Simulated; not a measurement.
The parent structure is WC (space group P-6m2, No. 187; a = 2.922 Å, c = 2.846 Å; relaxed with 0.1 eV smearing). Axes: x lies along a and z along c of the hexagonal cell.

Calculations: Kohn–Sham DFT with the PBE functional, run with PAW and 420 eV plane waves, spin-orbit coupling left out.

Strains are applied to the cell and any free atomic positions relax; under biaxial strain the out-of-plane vector relaxes too.

One change was made to it. Results:

| quantity | base | after |
|---|---|---|
| pressure (mean of the normal stresses, compression positive) | 0.0 GPa | 9.2 GPa |
| shortest interatomic distance | 2.207 Å | 2.193 Å |

Problem. Name the change that was made.
A. uniaxial strain ε_yy = −2.01 %
B. isotropic strain +1.75 %
C. biaxial strain −1.50 %, plane normal [001], relaxed out of plane
D. isotropic strain −0.89 %

Solution. C, biaxial strain −1.50 %, plane normal [001], relaxed out of plane. For comparison, the pressure in the other runs: isotropic strain −0.89 % gives 11.0 GPa; uniaxial strain ε_yy = −2.01 % gives 7.8 GPa; isotropic strain +1.75 % gives -18.0 GPa.

Stability against distortions was not tested. All final runs are without spin polarisation.
